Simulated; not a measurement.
```
CELL_PARAMETERS angstrom
      3.66429     0.00000     0.00000
     -1.83214     3.17337     0.00000
      0.00000     0.00000    39.14000
ATOMIC_POSITIONS crystal
  S  0.66667 0.33333 0.23846
  Sn 0.00000 0.00000 0.27634
  S  0.33333 0.66667 0.31419
  S  0.00000 0.00000 0.38760
  Sn 0.66667 0.33333 0.42540
  S  0.33333 0.66667 0.46325
  S  0.66667 0.33333 0.53675
  Sn 0.00000 0.00000 0.57454
  S  0.33333 0.66667 0.61240
  S  0.00000 0.00000 0.68582
  Sn 0.66667 0.33333 0.72367
  S  0.33333 0.66667 0.76158
```

Methods: PBE+D3(BJ) (plane waves to 420 eV, PAW); PBE+D3(BJ) with spin-orbit coupling (plane waves to 420 eV, PAW). Geometries and values that name no level are of the first. Values not marked SOC have no spin–orbit coupling. Its k-point mesh 9×9×1, Fermi–Dirac width 0.01 eV. A dipole correction is on.

**Question.** Name the layers and their stacking, and give its gap.

**Answer.** 4 layers of SnS2, started at antiparallel, shifted by (2/3,1/3) (SnS2 octahedral (1T); facing atoms over hollows or bridges).
- step of the vacuum level across the stack (top less bottom) = +0.06 eV
- PBE gap over the mesh and listed points off it = 1.25 eV, indirect (lowest direct gap 1.53 eV)
- valence and conduction edges under the vacuum level of the lower face = 6.60 and 5.35 eV
- PBE+SOC gap at the same geometry = 1.25 eV
